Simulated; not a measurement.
Consider Ti in the hcp (Mg type) structure (space group P6_3/mmc, No. 194; relaxed with 0.1 eV smearing).

```
Ti
1.0
    2.93950     0.00000     0.00000
   -1.46975     2.54568     0.00000
    0.00000     0.00000     4.65386
Ti
2
Direct
  0.33333   0.66667   0.75000
  0.66667   0.33333   0.25000
```

Cartesian axes are those of the cell as printed.

The values are results of an electronic-structure code, PBE, PAW, cutoff 420 eV, no spin-orbit coupling, earlier PAW set, not measurements.

Before the change:

- Shortest interatomic distance = 2.880 Å

It is then changed as follows: tensor shear ε_xy = +2.68 % (engineering shear γ = 0.0536), atoms relaxed at fixed cell.

Q: What happens to the stress, energy relative to the base and shortest interatomic distance?

A: The stress (xx, yy, zz, yz, xz, xy; compression positive) is (0.1, 0.4, -0.3, 0.0, 0.0, -1.9) GPa; the energy increases by 5.5 meV/atom; the shortest interatomic distance decreases by 0.031 Å (2.880 Å → 2.849 Å).

The cells carry an imposed strain or load. Whether these cells are dynamically stable was not tested. All final runs are without spin polarisation.
